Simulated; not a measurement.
## Worked sum: energy change on adding 2 H to slab B from H2 (gas)

Consider the energy change on adding 2 H to slab B from H2 (gas). Reaction: cell B + H2 (gas) → cell A. A negative value means that the right-hand side lies lower.

A: a slab of TiC (rock salt, Fm-3m) cut along (111), 7 atoms, hexagonal cell of 3.06 Å (8.1 Å²), symmetry P-3m1 within 0.02 Å, 6.7 Å thick under 16 Å of vacuum, in-plane vectors held at the crystal's; planes from bottom to top: H | Ti | C | Ti | C | Ti | H; added, foreign or displaced atoms, above the top plane and below the bottom plane: two times H bound to 3 Ti at 2.03 Å; against B it holds 2 H more, on a cell with one atom a plane. Spin state of A with PBE: run without spin.

B: a slab of TiC (rock salt, Fm-3m) cut along (111), 5 atoms, hexagonal cell of 3.06 Å (8.1 Å²), symmetry P-3m1 within 0.02 Å, 4.7 Å thick under 16 Å of vacuum, in-plane vectors held at the crystal's; planes from bottom to top: Ti | C | Ti | C | Ti; all atoms within 0.5 Å of the crystal's sites, in a cell too small to show a reconstruction; spin state with PBE and r2SCAN: run without spin. This bare layer is Ti3C2, as in the MXene, and its Ti faces can be magnetic. A magnetic state wasn't tried; if it lies lower, the energy change is less negative than the one below.

Method: PAW, neutral cells at 0 K with nuclei at rest, on structures from PBE. The program runs with its PAW set soft_1. Other levels take these structures. The lattices are those relaxed with PBE, so at other levels the solids can be strained. A dispersion term (D3(BJ), or D4 for r2SCAN) was computed beside these levels and is taken off wherever the name lacks it. Cell A has symmetry P-3m1 within 0.02 Å and got no random move, so less symmetric positions, which may lie lower, weren't tried.

Total energies of the cells in eV, at zero smearing width. They compare only within one column; the weights balance every element.

| cell | atoms | weight | r2SCAN |
|---|---|---|---|
| A: TiC(111) slab with 2 H | 7 | +1 | -8053.52825 |
| B: TiC(111) slab | 5 | −1 | -8018.80958 |
| H2 (gas) | 2 | −1 | -31.88931 |

r2SCAN: (-8053.52825) − (-8018.80958) − (-31.88931) = -2.829 eV.

What follows from the r2SCAN value: Per mole of the reaction as written, -2.829 eV × 96.485 = -273.0 kJ.
